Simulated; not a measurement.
Start from TaS$_{2}$ in the CdI2 type structure (space group P-3m1, No. 164; a = 3.367 Å, c = 5.955 Å; layered, stacked along the Cartesian z axis).

Computed with an electronic-structure code, r2SCAN+rVV10, PAW, cutoff 500 eV, scalar-relativistic without spin-orbit coupling, earlier PAW set.

One change was made to it. Results:

| quantity | base | after |
|---|---|---|
| density | 6.96 g/cm³ | 11.02 g/cm³ |
| c/a ratio | 1.768 | 1.669 |

Question: What was done to the base?
(A) pressure 30 GPa
(B) pressure −1 GPa
(C) pressure 15 GPa
(D) pressure 75 GPa

Answer: D, pressure 75 GPa. For comparison, the density in the other runs: pressure 15 GPa gives 8.38 g/cm³; pressure 30 GPa gives 9.23 g/cm³; pressure −1 GPa gives 6.73 g/cm³.

Load acts through the strain it causes; cell and atoms are relaxed under it. No phonon test of stability was made. No other phases were tried under pressure. The final runs are not spin-polarised. An odd electron count without spin: TaS2.
